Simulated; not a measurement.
# A computed series for Ti: response to strain

The parent structure is Ti in the hcp (Mg type) structure (space group P6_3/mmc, No. 194; relaxed with 0.1 eV smearing).

```
CELL_PARAMETERS angstrom
      2.93639     0.00000     0.00000
     -1.46820     2.54299     0.00000
      0.00000     0.00000     4.64022
ATOMIC_POSITIONS crystal
  Ti 0.66667 0.33333 0.75000
  Ti 0.33333 0.66667 0.25000
```

Cartesian axes are those of the cell as printed.

Strains are applied to the cell and any free atomic positions relax.

Level of theory: r2SCAN, without spin-orbit coupling.

Candidates:
(a) uniaxial strain ε_xx = −1.00 %
(b) uniaxial strain ε_xx = −3.00 %
(c) uniaxial strain ε_xx = −0.50 %
(d) uniaxial strain ε_xx = −2.50 %

Notes on the quantities. energy relative to the base: free energy F.

Task: Order them by energy relative to the base, lowest first.

Result: (c) uniaxial strain ε_xx = −0.50 % (+0.2 meV/atom), (a) uniaxial strain ε_xx = −1.00 % (+1.0 meV/atom), (d) uniaxial strain ε_xx = −2.50 % (+6.3 meV/atom), (b) uniaxial strain ε_xx = −3.00 % (+9.1 meV/atom)

No phonon test of stability was made. All final runs are without spin polarisation.
